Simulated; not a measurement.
Starting structure for the (111) surface of rock-salt TiN in its 1x1 cell (cut with top plane N, bottom plane N).

```xyz
7
Lattice="3.0030 0.0000 0.0000 -1.5015 2.6007 0.0000 0.0000 0.0000 26.5000" Properties=species:S:1:pos:R:3 pbc="T T T"
N      1.5015     0.8669     9.5721
Ti     0.0000     1.7338    10.7981
N      0.0000     0.0000    12.0240
Ti     1.5015     0.8669    13.2500
N      0.0000     1.7338    14.4760
Ti     0.0000     0.0000    15.7019
N      1.5015     0.8669    16.9279
```

Computed with PBE (plane waves to 420 eV, PAW).

Slab: 7 atoms, N4Ti3, 7.4 Å thick at the start (thin: gaps and levels are the slab's own); k 10x10x1, smearing 0.1 eV, dipole-corrected; all atoms relaxed; symmetry of the start imposed; no spin, no spin-orbit, no U.

**Question.** Which atoms move most when this structure relaxes, how far, and what energy is gained?

**Answer.** the energy falls by 2.72 eV. Moves over a fifth of the largest (Å, atoms counted from 1):

```json
[
 {"atom": "N1", "Δx": "0.00", "Δy": "0.00", "Δz": "0.24"},
 {"atom": "N7", "Δx": "0.00", "Δy": "0.00", "Δz": "-0.24"},
 {"atom": "Ti2", "Δx": "0.00", "Δy": "0.00", "Δz": "-0.22"},
 {"atom": "Ti6", "Δx": "0.00", "Δy": "0.00", "Δz": "0.22"},
 {"atom": "N3", "Δx": "0.00", "Δy": "0.00", "Δz": "0.09"},
 {"atom": "N5", "Δx": "0.00", "Δy": "0.00", "Δz": "-0.09"}
]
```

Path of the relaxation:

```json
[
 {"step": "1", "E − E_final (eV)": "2.721", "largest force component (eV/Å)": "5.568"},
 {"step": "2", "E − E_final (eV)": "0.689", "largest force component (eV/Å)": "3.107"},
 {"step": "3", "E − E_final (eV)": "0.114", "largest force component (eV/Å)": "1.137"},
 {"step": "4", "E − E_final (eV)": "0.005", "largest force component (eV/Å)": "0.266"},
 {"step": "5", "E − E_final (eV)": "0.000", "largest force component (eV/Å)": "0.045"},
 {"step": "6", "E − E_final (eV)": "0.000", "largest force component (eV/Å)": "0.017"}
]
```
